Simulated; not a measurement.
This concerns the formation energy of Li3AlCl6 (P321) from the elements. Reaction: Al (fcc) + 3 Li (bcc) + 3 Cl2 (gas) → Li3AlCl6 (P321). Negative: the products are lower in energy. The value is per atom of the solid.

Li3AlCl6 (P321), 30 atoms in the cell; this is a structure built by hand that this text hasn't matched to a measured one, k-point mesh 6×4×4 on the run's own vectors.
```
AlLi3Cl6
1.0
    0.00000     0.00000     5.98485
   10.62836     0.00000     0.00000
   -5.31418     9.20443     0.00000
Li Al Cl
9 3 18
Direct
  0.50000   0.32863   0.00000
  0.50000   0.00000   0.32863
  0.50000   0.67137   0.67137
  0.00000   0.33564   0.00000
  0.00000   0.00000   0.33564
  0.00000   0.66436   0.66436
  0.00000   0.00000   0.65997
  0.00000   0.34003   0.34003
  0.00000   0.65997   0.00000
  0.51456   0.66667   0.33333
  0.48544   0.33333   0.66667
  0.00000   0.00000   0.00000
  0.78180   0.21198   0.10606
  0.78180   0.89394   0.10592
  0.78180   0.89408   0.78802
  0.21820   0.78802   0.89408
  0.21820   0.10606   0.21198
  0.21820   0.10592   0.89394
  0.74545   0.55480   0.12263
  0.74545   0.87737   0.43217
  0.74545   0.56783   0.44520
  0.25455   0.44520   0.56783
  0.25455   0.12263   0.55480
  0.25455   0.43217   0.87737
  0.29239   0.45614   0.22630
  0.29239   0.77370   0.22984
  0.29239   0.77016   0.54386
  0.70761   0.54386   0.77016
  0.70761   0.22630   0.45614
  0.70761   0.22984   0.77370
```

Al (fcc, Fm-3m), 1 atom in the cell, k-point mesh 26×26×26 on the run's own vectors. Conventional cell: a = 4.0416 Å, b = 4.0416 Å, c = 4.0416 Å, α = 90.00°, β = 90.00°, γ = 90.00°.

Li (bcc, Im-3m), 1 atom in the cell, k-point mesh 24×24×24 on the run's own vectors. Conventional cell: a = 3.4393 Å, b = 3.4393 Å, c = 3.4393 Å, α = 90.00°, β = 90.00°, γ = 90.00°.

An isolated Cl2 molecule (singlet) in a box of 11 × 11 × 14 Å.

All numbers come from an electronic-structure code, plane waves with PAW, the program's default PAW set, cutoff 420 eV, 500 eV for r2SCAN. The structures are at rest with PBE; other levels are single points on them. HSE06 runs on coarser k-point meshes, mended by the PBE difference between the two meshes. Some cells are metallic or hold partly filled levels, where a hybrid on a coarse mesh is less sure. Neutral cells; Fermi-Dirac smearing of at most 0.10 eV in the solids, energies taken to zero width. The lattices are those relaxed with PBE, so at other levels the solids can be strained, which adds to the spread. Larger cells are relaxed from a start prepared with the learned potential CHGNet, on a coarser mesh till forces fall under 0.03 eV/Å, which some starts already meet. A dispersion term (D3(BJ), or D4 for r2SCAN) was computed beside these levels and is taken off wherever the name lacks it. Static lattices, no vibrational contributions. The structures are the rest points that the relaxations reached, not proven lowest.

Q: What value does r2SCAN give?

A: -1.92 eV/atom, for Al (fcc) + 3 Li (bcc) + 3 Cl2 (gas) → Li3AlCl6 (P321).

Q: What do the other levels give, and how wide is the spread?

A: 
```
Functional  value (eV/atom)  less r2SCAN
----------  ---------------  -----------
HSE06                 -1.79         0.13
```

The levels shown span 0.13 eV/atom, from r2SCAN (-1.92) to HSE06 (-1.79).
